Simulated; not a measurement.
**Effect of x(C) = 0.5, 6 atoms, P4/nmm on WSi2**

Take WSi2 (space group I4/mmm, No. 139; a = 3.229 Å, c = 7.868 Å) as the base.

The other end (x = 1) is WC₂ (space group I4/mmm, No. 139; a hypothetical phase, not in the database extracts checked): 9.25 Å³/atom, gap zero; this end may not be an ambient phase.

It is then changed as follows: C replaces 50.0 % of the Si, ordered in a cell of 6 atoms (starting symmetry P4/nmm) and fully relaxed.

Level of theory: Kohn–Sham DFT with the PBE functional, run with PAW and 420 eV plane waves, scalar-relativistic without spin-orbit coupling, earlier PAW set. Settings: 15×15×7 k-points, 0.05 eV Fermi–Dirac smearing, for the changed cell.

```csv
quantity,base,changed,shift
volume per atom,13.68 Å³,11.13 Å³,-2.55 Å³
density,9.71 g/cm³,11.14 g/cm³,+1.43 g/cm³
shortest interatomic distance,2.603 Å,2.013 Å,-0.590 Å
band gap,zero,zero,–
mixing energy (to 0.01 eV only: unlike meshes or grids) (against an end that may be hypothetical),–,+0.05 eV/atom,–
deviation of the volume from the linear (Vegard-type) interpolation,–,-3.0 %,–
```

Cost of the whole job for the changed cell (relaxation, final SCF and bands): roughly 5 core-minutes.

Each cell is one ordered arrangement of few atoms, which overstates ordering effects compared with a random alloy. Whether these cells are dynamically stable was not tested. The final runs are not spin-polarised. WC2 changed shape or symmetry markedly on relaxing and may have left the parent's structure type.
